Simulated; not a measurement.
A structure of Cd(S,Se) alloy cell Cd8S5Se3 (wurtzite start) off equilibrium:

```xyz
16
Lattice="8.5499 -0.0001 -0.0002 0.0000 7.4052 0.0001 -0.0002 0.0000 6.9807" Properties=species:S:1:pos:R:3 pbc="T T T"
Cd     0.0936     2.4106     0.0702
Cd     4.1808     2.5151     0.0475
Cd     2.2236     6.2316     0.0473
Cd     6.3300     6.1190    -0.0348
Cd     2.1448     1.2255     3.5051
Cd     6.4041     1.3384     3.4242
Cd     4.1815     4.8845     3.5280
Cd     0.0929     4.8942     3.4229
S      0.0362     2.4489     2.6302
S      4.2358     2.4705     2.6189
S      2.1557     6.2005     2.6182
Se     6.3926     6.1587     2.6437
S      2.1571     1.2247     6.0841
Se     6.3919     1.2691     6.1093
S      4.2351     4.9173     6.0964
Se     0.0417     4.9330     6.1090
```

Method: PBE (plane waves to 420 eV, PAW). Spin–orbit coupling is left out. Its k-point mesh 3×4×4, Fermi–Dirac width 0.01 eV.

Task: What forces act on the atoms (eV/Å, in the order given), and what is the pressure?

Result: 
| atom | Fx | Fy | Fz |
|---|---|---|---|
| Cd1 | -0.098 | 0.052 | -0.139 |
| Cd2 | 0.091 | -0.027 | -0.100 |
| Cd3 | -0.084 | -0.049 | -0.098 |
| Cd4 | 0.091 | 0.042 | -0.036 |
| Cd5 | -0.010 | -0.026 | -0.007 |
| Cd6 | 0.005 | -0.113 | 0.040 |
| Cd7 | 0.086 | 0.072 | -0.061 |
| Cd8 | -0.096 | 0.069 | 0.026 |
| S9 | 0.086 | -0.018 | 0.017 |
| S10 | -0.086 | 0.048 | 0.034 |
| S11 | 0.043 | -0.012 | 0.026 |
| Se12 | -0.021 | -0.016 | -0.025 |
| S13 | 0.045 | 0.004 | 0.127 |
| Se14 | -0.028 | 0.005 | 0.060 |
| S15 | -0.079 | -0.007 | 0.085 |
| Se16 | 0.056 | -0.024 | 0.050 |

Pressure: -0.47 GPa.
